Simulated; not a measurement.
**A computed series for CsPbBr3: response to strain**

Consider CsPbBr$_{3}$ in the cubic perovskite structure (space group Pm-3m, No. 221; a = 6.003 Å).

Strains are applied to the cell and any free atomic positions relax.

Level of theory: PBE, spin-orbit coupling left out.

```csv
isotropic strain (%),pressure (GPa)
0,0.0
0.6,-0.3
1.2,?
1.8,-0.9
2.4,-1.1
3,-1.3
```

### Question
Fit P = P₀ − Bδ + Cδ² with δ = (1 + ε)³ − 1 to the rows shown and predict the withheld row.

### Answer
Least squares on the printed values gives P₀ = 0.0 GPa, B = 19.2 GPa, C = 55.0 GPa (largest residual 0.0 GPa); this predicts -0.6 GPa, and the run gives -0.6 GPa, in agreement.

Whether these cells are dynamically stable was not tested. Many cubic perovskites are stable only at high temperature; tilts and polar distortions were not tested. This is not the structure that CsPbBr3 has at room temperature and ambient pressure.
